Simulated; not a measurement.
Si on the Ti site (Si_Ti) in rock-salt TiC (start: the Ti site; 64-site cell, 4×4×4 shifted sampling), C-rich (Δμ(Ti) = -1.66 eV, Δμ(Si) = -0.41 eV, bounded by 6H silicon carbide; only phases computed here count, gases as isolated molecules at 0 K). Level of theory: PBE, PAW (plane waves to 420 eV). In charge state 0 (not spin-polarised) the formation energy is 2.91 eV. The crystal has 4.92 × 10^22 Ti sites per cm³.

### Question
Estimate the equilibrium concentration at 1100 K in the dilute limit, leaving out vibrational entropy and degeneracy.

### Answer
kT = 0.0948 eV; c = N exp(−E_f / kT) = 4.92 × 10^22 × exp(−30.7) ≈ 2 × 10^9 cm^-3. An error of 0.2 eV in E_f moves this by a factor of 8.
